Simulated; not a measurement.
# Ti: response to strain

Base system: Ti in the hcp (Mg type) structure (space group P6_3/mmc, No. 194; a = 2.936 Å, c = 4.640 Å; relaxed with 0.1 eV smearing). Axes: x lies along a and z along c of the hexagonal cell.

Strains are applied to the cell and any free atomic positions relax; under biaxial strain the out-of-plane vector relaxes too.

The values are results of DFT with r2SCAN, PAW potentials and a 500 eV plane-wave cutoff, without spin-orbit coupling, not measurements.

Notes on the quantities. in-plane stress: mean in-plane stress (compression positive).

```json
[
 {"variant": "biaxial strain −3.00 %, plane normal [001], relaxed out of plane", "in-plane stress": "+7.0 GPa", "out-of-plane strain": "+2.40 %"},
 {"variant": "biaxial strain −2.50 %, plane normal [001], relaxed out of plane", "in-plane stress": "___", "out-of-plane strain": "+1.99 %"},
 {"variant": "biaxial strain −2.00 %, plane normal [001], relaxed out of plane", "in-plane stress": "+4.6 GPa", "out-of-plane strain": "+1.58 %"},
 {"variant": "biaxial strain −1.50 %, plane normal [001], relaxed out of plane", "in-plane stress": "+3.4 GPa", "out-of-plane strain": "+1.18 %"},
 {"variant": "biaxial strain −1.00 %, plane normal [001], relaxed out of plane", "in-plane stress": "___", "out-of-plane strain": "+0.78 %"},
 {"variant": "biaxial strain −0.50 %, plane normal [001], relaxed out of plane", "in-plane stress": "+1.1 GPa", "out-of-plane strain": "+0.39 %"}
]
```

Problem. Complete the table.

Solution. 
- biaxial strain −2.50 %, plane normal [001], relaxed out of plane, in-plane stress: +5.8 GPa
- biaxial strain −1.00 %, plane normal [001], relaxed out of plane, in-plane stress: +2.2 GPa

Stability against distortions was not tested. All final runs are without spin polarisation.
